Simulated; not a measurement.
Take GaN in the wurtzite structure (space group P6_3mc, No. 186; a = 3.219 Å, c = 5.244 Å) as the base. Axes: x lies along a and z along c of the hexagonal cell.

(Cell as relaxed with PBE.)

Levels (PAW, earlier PAW set): PBE (420 eV, scalar-relativistic without spin-orbit coupling); r2SCAN (500 eV, without spin-orbit coupling).

Each level relaxes its own structure.

```json
[
 {"base": "volume per atom", "PBE": "11.76 Å³", "r2SCAN": "11.37 Å³"},
 {"base": "lattice parameter a", "PBE": "3.219 Å", "r2SCAN": "3.183 Å"},
 {"base": "band gap", "PBE": "1.71 eV", "r2SCAN": "2.35 eV"}
]
```

The change: a pure shear with ε_yz = ε_zy = -0.0095, atoms relaxed at fixed cell.

| quantity | PBE | r2SCAN |
|---|---|---|
| shift of the gap caused by the change | -0.04 eV | … |
| electron mass (principal values) | 0.14, 0.16, 0.16 mₑ (at Γ) | … |
| energy relative to the base (free energy F) | +1.2 meV/atom | … |

Question: What does r2SCAN give?

Answer: 
- shift of the gap caused by the change, r2SCAN: -0.04 eV
- electron mass (principal values), r2SCAN: 0.17, 0.19, 0.19 mₑ (at Γ)
- energy relative to the base (free energy F), r2SCAN: +1.3 meV/atom

The two agree on the shift of the gap caused by the change. Neither level is exact; r2SCAN is the comparison here, not a measurement.

The cells carry an imposed strain or load. Effective masses come from finite differences of ±0.01 Å⁻¹. No phonon test of stability was made.
